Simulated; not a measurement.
Starting structure for a constructed model of the (110) surface of bcc W, p(2x2) layer of I, one a cell, on the site that continues the host's stacking (bottom of the slab: a bare face, its two planes held).

```yaml
crystal:
  lattice:
    - [5.51535, 0.00000, 0.00000]
    - [-1.83845, 5.19992, 0.00000]
    - [0.00000, 0.00000, 30.00000]
  atoms:
    - { symbol: W, position: [0.25000, 0.25000, 0.26745] }
    - { symbol: W, position: [0.25000, 0.75000, 0.26745] }
    - { symbol: W, position: [0.75000, 0.25000, 0.26745] }
    - { symbol: W, position: [0.75000, 0.75000, 0.26745] }
    - { symbol: W, position: [0.50000, 0.50000, 0.34250] }
    - { symbol: W, position: [0.50000, 0.00000, 0.34250] }
    - { symbol: W, position: [0.00000, 0.50000, 0.34250] }
    - { symbol: W, position: [0.00000, 0.00000, 0.34250] }
    - { symbol: W, position: [0.75000, 0.75000, 0.41756] }
    - { symbol: W, position: [0.75000, 0.25000, 0.41756] }
    - { symbol: W, position: [0.25000, 0.75000, 0.41756] }
    - { symbol: W, position: [0.25000, 0.25000, 0.41756] }
    - { symbol: W, position: [0.00000, 0.00000, 0.49261] }
    - { symbol: W, position: [0.00000, 0.50000, 0.49261] }
    - { symbol: W, position: [0.50000, 0.00000, 0.49261] }
    - { symbol: W, position: [0.50000, 0.50000, 0.49261] }
    - { symbol: W, position: [0.25000, 0.25000, 0.56767] }
    - { symbol: W, position: [0.25000, 0.75000, 0.56767] }
    - { symbol: W, position: [0.75000, 0.25000, 0.56767] }
    - { symbol: W, position: [0.75000, 0.75000, 0.56767] }
    - { symbol: W, position: [0.50000, 0.50000, 0.64272] }
    - { symbol: W, position: [0.50000, 0.00000, 0.64272] }
    - { symbol: W, position: [0.00000, 0.50000, 0.64272] }
    - { symbol: W, position: [0.00000, 0.00000, 0.64272] }
    - { symbol: I, position: [0.75000, 0.75000, 0.73255] }
```

These are PBE (plane waves to 420 eV, PAW) values and carry that method's errors.

Slab: 25 atoms, 14.0 Å thick at the start with caps and adatoms (thin: gaps and levels are the slab's own); k 7x7x1, smearing 0.1 eV, dipole-corrected; 8 atoms held, the rest relaxed; start symmetry kept, larger cells not searched; no spin, no spin-orbit, no U. Held atoms (counted from 1): 1, 2, 3, 4, 5, 6, 7, 8.

Which atoms move most when this structure relaxes, how far, and what energy is gained?

the energy falls by 0.38 eV. It is one candidate, not shown to be the stable structure of the face. Moves over a fifth of the largest (Å, atoms counted from 1):

```tsv
atom	Δx	Δy	Δz
I25	0.00	0.00	-0.44
```

Path of the relaxation:

```tsv
step	E − E_final (eV)	largest force component (eV/Å)
1	0.377	1.318
2	0.213	0.964
3	0.017	0.295
4	0.006	0.164
5	0.001	0.042
6	0.000	0.018
```
